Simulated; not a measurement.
Consider a (001) superlattice of 1 unit cells of BaZrO3 and 4 of SrHfO3 (both in the cubic perovskite type), in-plane lattice that of BaZrO3; the cell holds Ba1O15Zr1Sr4Hf4 (SrHfO3 held in this type, which need not be the stable form; untilted, as the cell's symmetry holds it, where a distortion can lie lower).

Level of theory: PBE (plane waves to 420 eV, PAW). Spin–orbit coupling is left out; PBE gaps are too small against experiment. Its k-point mesh 6×6×1, Fermi–Dirac width 0.01 eV.

### Question
Predict its period and gap.

### Answer
period: 20.70 Å
in-plane lattice vector: 4.227 Å
strain of bulk SrHfO3 held on this lattice, in plane and along the normal: +1.85 %, then -0.77 %
PBE gap of the superlattice over the mesh and listed points off it: 3.32 eV
